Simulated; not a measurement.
## NH3 on the 1x1 (110) surface of bcc W, one in a 2x2 cell, started at the site 'top W'

All values below come from r2SCAN, at the PBE geometry (plane waves to 500 eV, PAW).

Set-up: 20 atoms, 6.6 Å thick at the start under the adsorbate (thin: gaps and levels are the slab's own); mesh 6x6x1; 0.1 eV smearing; dipole correction on; single point; no symmetry held, on the structure that PBE left; no spin, no spin-orbit, no U, no dispersion correction. At the end it is bonded to W. In PBE it is, or lies within 0.03 eV of, the lowest of the starts that converged; the order may differ at this level.

The adsorption energy against NH3(g) at the same level is -0.98 eV and the work function of the top face is 2.54 eV. The change of the work function is -2.35 eV. The change of the step from the bottom to the top vacuum level, against the clean slab is -2.34 eV and the height of the binding atom over the mean of the host atoms within 0.3 Å of the top one comes out as 2.392 Å. The nearest host atoms of the binding atom is W at 2.29 Å, W at 3.65 Å, W at 3.66 Å and the cost comes out as roughly 9 core-minutes.

A negative adsorption energy means that the adsorbate is more stable on the surface than in its reference.
